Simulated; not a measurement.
```yaml
crystal:
  lattice:
    - [3.88570, 0.00000, 0.00000]
    - [0.00000, 3.88570, 0.00000]
    - [0.00000, 0.00000, 32.02523]
  atoms:
    - { symbol: Cd, position: [0.00000, 0.00000, 0.99212] }
    - { symbol: S, position: [0.50000, 0.50000, 0.00406] }
    - { symbol: Cd, position: [0.50000, 0.50000, 0.08802] }
    - { symbol: S, position: [0.00000, 0.00000, 0.08463] }
    - { symbol: Cd, position: [0.00000, 0.00000, 0.17049] }
    - { symbol: S, position: [0.50000, 0.50000, 0.17239] }
    - { symbol: Cd, position: [0.50000, 0.50000, 0.25875] }
    - { symbol: S, position: [0.00000, 0.00000, 0.25686] }
    - { symbol: Cd, position: [0.00000, 0.00000, 0.34123] }
    - { symbol: S, position: [0.50000, 0.50000, 0.34461] }
    - { symbol: Cd, position: [0.50000, 0.50000, 0.43713] }
    - { symbol: S, position: [0.00000, 0.00000, 0.42519] }
    - { symbol: La, position: [0.00000, 0.00000, 0.51392] }
    - { symbol: N, position: [0.50000, 0.50000, 0.51669] }
    - { symbol: La, position: [0.50000, 0.50000, 0.59315] }
    - { symbol: N, position: [0.00000, 0.00000, 0.59204] }
    - { symbol: La, position: [0.00000, 0.00000, 0.67451] }
    - { symbol: N, position: [0.50000, 0.50000, 0.67523] }
    - { symbol: La, position: [0.50000, 0.50000, 0.75474] }
    - { symbol: N, position: [0.00000, 0.00000, 0.75402] }
    - { symbol: La, position: [0.00000, 0.00000, 0.83610] }
    - { symbol: N, position: [0.50000, 0.50000, 0.83721] }
    - { symbol: La, position: [0.50000, 0.50000, 0.91533] }
    - { symbol: N, position: [0.00000, 0.00000, 0.91256] }
```

Levels used, each named beside its values: PBE (plane waves to 420 eV, PAW); HSE06 (plane waves to 420 eV, PAW); HSE06 with spin-orbit coupling (plane waves to 420 eV, PAW). Geometries and values that name no level are of the first. Values not marked SOC have no spin–orbit coupling; PBE gaps are too small against experiment. Its k-point mesh 8×8×1, Fermi–Dirac width 0.01 eV. HSE06 ran on meshes of its own (4×4×1); its edges and gaps are taken over the mesh and over extra points off it, mostly where PBE has its edges.

Q: This cell holds two materials in layers. Name them, and give its gap.

A: A (001) superlattice of 6 layers of CdS and 6 of LaN (both in the rock salt type), in-plane lattice that of CdS; the cell holds Cd6S6La6N6 (CdS held in this type, which need not be the stable form).
| Item | Value |
|---|---|
| strain of bulk LaN held on this lattice, in plane and along the normal | +3.49 %, then -2.68 % |
| PBE gap of the superlattice over the mesh and listed points off it | closed, bands overlapping by 0.1 eV |
| HSE06 gap of the superlattice over the mesh and listed points off it | 0.42 eV |
| HSE06+SOC gap of the superlattice over the mesh and listed points off it | 0.42 eV |
